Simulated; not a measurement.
Consider the energy of one form of BaZrS3 over another. The value is E(A) − E(B), in meV per atom.

A: BaZrS3 (Pnma), 20 atoms in the cell; this is a structure built by hand that this text hasn't matched to a measured one, k-point mesh 8×4×3 on the run's own vectors.
```
BaZrS3
1.0
    0.00000    -3.90319     0.00000
   -8.82872     0.00000     0.00000
    0.00000     0.00000   -14.43940
Ba Zr S
4 4 12
Direct
  0.75000   0.93774   0.82461
  0.25000   0.06226   0.17539
  0.25000   0.56226   0.32461
  0.75000   0.43774   0.67539
  0.25000   0.33570   0.94147
  0.75000   0.66430   0.05853
  0.75000   0.16430   0.44147
  0.25000   0.83570   0.55853
  0.25000   0.32813   0.50614
  0.75000   0.67187   0.49386
  0.75000   0.17187   0.00614
  0.25000   0.82813   0.99386
  0.75000   0.78213   0.21220
  0.25000   0.21787   0.78780
  0.25000   0.71787   0.71220
  0.75000   0.28213   0.28780
  0.75000   0.51971   0.89664
  0.25000   0.48029   0.10336
  0.25000   0.98029   0.39664
  0.75000   0.01971   0.60336
```

B: BaZrS3 (Pnma), 20 atoms in the cell; this is a cell whose start was taken from, or built on, an entry of a structure database, and that this text hasn't matched to a measured one, k-point mesh 5×5×4 on the run's own vectors.
```
CELL_PARAMETERS angstrom
      0.00000     0.00000     7.03107
      7.16076     0.00000     0.00000
      0.00000    10.02792     0.00000
ATOMIC_POSITIONS crystal
  Ba 0.01139 0.05106 0.25000
  Ba 0.98861 0.94894 0.75000
  Ba 0.51139 0.44894 0.75000
  Ba 0.48861 0.55106 0.25000
  Zr 0.50000 0.00000 0.00000
  Zr 0.00000 0.50000 0.00000
  Zr 0.00000 0.50000 0.50000
  Zr 0.50000 0.00000 0.50000
  S  0.56581 0.99307 0.25000
  S  0.43419 0.00693 0.75000
  S  0.06581 0.50693 0.75000
  S  0.93419 0.49307 0.25000
  S  0.79024 0.21021 0.96559
  S  0.20976 0.78979 0.03441
  S  0.29024 0.28979 0.03441
  S  0.70976 0.71021 0.96559
  S  0.70976 0.71021 0.53441
  S  0.29024 0.28979 0.46559
  S  0.20976 0.78979 0.46559
  S  0.79024 0.21021 0.53441
```

Plane-wave PAW calculations with the program, its default PAW set, cutoff 420 eV. The structures are at rest with PBE; other levels are single points on them. HSE06 runs on coarser k-point meshes, mended by the PBE difference between the two meshes. Neutral cells; Fermi-Dirac smearing of at most 0.05 eV in the solids, energies taken to zero width. The lattices are those relaxed with PBE, so at other levels the solids can be strained, which adds to the spread. Larger cells are relaxed from a start prepared with the learned potential CHGNet, on a coarser mesh till forces fall under 0.03 eV/Å, which some starts already meet. A dispersion term (D3(BJ), or D4 for r2SCAN) was computed beside these levels and is taken off wherever the name lacks it. No zero-point or thermal terms. Cells are local rest points, mostly with their start's symmetry. The runs are scalar-relativistic, without spin-orbit coupling.

Levels: PBE, LDA, PBEsol, RPBE, HSE06, HSE06+D3(BJ).

Q: Which lies lower at each level?

A: BaZrS3 (Pnma) (B): PBE (5), RPBE (7); too close to call: LDA (4), PBEsol (4), HSE06 (-3); BaZrS3 (Pnma) (A): HSE06+D3(BJ) (-15) (values in meV/atom; within 4 meV/atom of zero counts as too close to call). The levels shown span 22 meV/atom, from HSE06+D3(BJ) (-15) to RPBE (7). They disagree on the sign.
